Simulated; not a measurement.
**By hand: formation energy of LiBe (CsCl type, Pm-3m) from the elements**

Consider the formation energy of LiBe (CsCl type, Pm-3m) from the elements. Reaction: Be (hcp) + Li (bcc) → LiBe (CsCl type). Negative: the products are lower in energy. The value is per atom of the solid.

LiBe (CsCl type, Pm-3m), 2 atoms in the cell; this is a structure built by hand that this text hasn't matched to a measured one. Conventional cell: a = b = c = 2.8153 Å, α = β = γ = 90.00°.

The program with PAW potentials; structures come from PBE relaxations, nuclei static, no net charge. The program runs with its default PAW set. Other levels take these structures. The lattices are those relaxed with PBE, so at other levels the solids can be strained. A dispersion term (D3(BJ), or D4 for r2SCAN) was computed beside these levels and is taken off wherever the name lacks it.

Total energies of the cells in eV, at zero smearing width. They compare only within one column; the weights balance every element.

| cell | atoms | weight | r2SCAN |
|---|---|---|---|
| LiBe (CsCl type) | 2 | +2 | -297.69365 |
| Be (hcp) | 2 | −1 | -186.67522 |
| Li (bcc) | 1 | −2 | -205.13307 |

r2SCAN: 2 × (-297.69365) − (-186.67522) − 2 × (-205.13307) = 1.554 eV; dividing by 4 atoms gives 0.39 eV/atom.

What follows from the r2SCAN value: A formula unit of LiBe has 2 atoms, so it forms with 0.3885 × 2 = 0.777 eV, or 75.0 kJ/mol at 96.485 kJ/mol per eV.
